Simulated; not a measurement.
Start of a relaxation of Hf-slab on WSe2 (a run towards one local minimum of the spacing) (WSe2 trigonal-prismatic (1H); facing atoms over hollows or bridges; layers strained to one cell):

```
CELL_PARAMETERS angstrom
      3.28543     0.00000     0.00000
     -1.64272     2.84527     0.00000
      0.00000     0.00000    31.76000
ATOMIC_POSITIONS crystal
  Se 0.66667 0.33333 0.28338
  W  0.33333 0.66667 0.33627
  Se 0.66667 0.33333 0.38917
  Hf 0.00000 0.00000 0.48048
  Hf 0.66667 0.33333 0.55919
  Hf 0.00000 0.00000 0.63791
  Hf 0.66667 0.33333 0.71662
```

Calculation: PBE+D3(BJ) (plane waves to 420 eV, PAW). Spin–orbit coupling is left out. Its k-point mesh 15×15×1, Fermi–Dirac width 0.05 eV. A dipole correction is on.

Held fixed: the whole cell; x and y of atoms 6, 7 are held; free forces relaxed under 0.012 eV/Å.

Question: What does it relax into, and how much energy is released?

Answer: The energy falls by 0.322 eV, and the end has space group P3m1, which the start had and the run cannot lower; the largest move of an atom within the cell is 0.428 Å (Se3).

```
CELL_PARAMETERS angstrom
      3.28543     0.00000     0.00000
     -1.64272     2.84527     0.00000
      0.00000     0.00000    31.76000
ATOMIC_POSITIONS crystal
  Se 0.66667 0.33333 0.29323
  W  0.33333 0.66667 0.34585
  Se 0.66667 0.33333 0.40264
  Hf 0.00000 0.00000 0.47639
  Hf 0.66667 0.33333 0.55007
  Hf 0.00000 0.00000 0.63108
  Hf 0.66667 0.33333 0.70377
```
